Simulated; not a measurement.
ZnS under load (space group I-4m2), r2SCAN with spin-orbit coupling, rigid bands. Condition of this run: uniaxial stress along [001] of 5 GPa (compression positive) (the target of the relaxation). Band gap 2.58 eV, N_c = 2.37e18 cm⁻³ and N_v = 1.02e19 cm⁻³ at 300 K, conductivity masses along z (a = (0.00, 2.81, 2.36) Å; b = (2.81, 0.00, 2.36) Å; c = (2.81, 2.81, 0.00) Å) of 0.209 mₑ (electrons) and 0.341 mₑ (holes). Take k_BT = 0.02585 eV.

Task: What thermal injection velocity √(2k_BT/πm) limits a ballistic channel along the direction named?

Result: 1.18e7 cm/s for electrons and 9.21e6 cm/s for holes, a ratio of √(m_h/m_e) = 1.28, for dilute carriers.

Task: Find the intrinsic carrier density and the intrinsic Fermi level.

Result: n_i = √(N_c N_v) exp(−E_g/2k_BT) = 4.92e18 × exp(−49.90) = 1.0e-3 cm⁻³. The level lies (k_BT/2) ln(N_v/N_c) = 19 meV from mid-gap (positive towards the conduction band). Each 0.1 eV added to the gap lowers n_i by a factor of 6.9.

Task: A film of it is 3 nm thick, with its normal along the direction named. Estimate the confinement energies in an infinite well.

Result: ħ²π²/(2m t²) = 0.376 eV·nm²/(m/mₑ × t²) gives 200 meV for electrons and 123 meV for holes, so the gap would widen to about 2.90 eV. Finite barriers and nonparabolic bands lower this, and with several valleys or bands the heaviest mass along the normal sets the lowest level, not this average.

Rigid bands with the computed gap; masses take one relaxation time for all states. Geometry: cell and atoms relaxed with PBEsol.
